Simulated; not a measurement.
A computed series for SiO2: response to strain

The parent structure is SiO2 in the rutile structure (space group P4_2/mnm, No. 136; a = 4.195 Å, c = 2.678 Å). Axes: x, y, z lie along a, b, c of the conventional cell.

Strains are applied to the cell and any free atomic positions relax.

Level of theory: PBEsol, PAW, 420 eV (no spin-orbit coupling).

| variant | hole mass | width of the top valence band | shortest interatomic distance |
|---|---|---|---|
| base | 1.8 mₑ along c, 1.1 mₑ across (at Γ) | 2.67 eV | 3.336 bohr |
| uniaxial strain ε_zz = +0.60 % | 1.7 mₑ along z, 1.1 mₑ across (at Γ) | 2.65 eV | 3.348 bohr |
| uniaxial strain ε_zz = +1.20 % | 1.7 mₑ along z, 1.1 mₑ across (at Γ) | 2.63 eV | 3.359 bohr |
| uniaxial strain ε_zz = +1.80 % | 1.6 mₑ along z, 1.1 mₑ across (at Γ) | 2.60 eV | 3.371 bohr |
| uniaxial strain ε_zz = +2.40 % | 1.6 mₑ along z, 1.1 mₑ across (at Γ) | 2.58 eV | 3.383 bohr |
| uniaxial strain ε_zz = +3.00 % | 1.6 mₑ along z, 1.1 mₑ across (at Γ) | 2.55 eV | 3.395 bohr |

The levels and masses belong to the bands next to the band gap. Masses are band curvatures over ±0.01 Å⁻¹ around the edge. No phonon test of stability was made.
